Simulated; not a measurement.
# Bi2Te3, thickness series

Take Bi₂Te₃ in the Bi2Te3 type structure (space group R-3m, No. 166) as the base.

```yaml
crystal:
  lattice:
    - [2.19356, 1.26645, 10.09527]
    - [-2.19356, 1.26645, 10.09527]
    - [0.00000, -2.53291, 10.09527]
  atoms:
    - { symbol: Bi, position: [0.40015, 0.40015, 0.40015] }
    - { symbol: Bi, position: [0.59985, 0.59985, 0.59985] }
    - { symbol: Te, position: [0.00000, 0.00000, 0.00000] }
    - { symbol: Te, position: [0.20935, 0.20935, 0.20935] }
    - { symbol: Te, position: [0.79065, 0.79065, 0.79065] }
```

Free-standing slabs (5 atom(s) a layer) normal to the stacking axis with 15 Å of vacuum; in-plane cell relaxed.

Method: DFT with PBE-D3(BJ), PAW potentials and a 420 eV plane-wave cutoff, spin-orbit coupling left out.

Candidates:
(a) 1 layer
(b) 4 layers
(c) 3 layers

For the base:

| Property | Value |
|---|---|
| Band gap | 0.26 eV |

**Question.** Order them by band gap, highest first.

**Answer.** (a) 1 layer (1.06 eV), (c) 3 layers (0.46 eV), (b) 4 layers (0.40 eV)

Spin-orbit coupling, missing from the scalar runs, can matter with Bi and Te. Whether these cells are dynamically stable was not tested. The zero or small gap of Bi2Te3 can change with the level of theory.
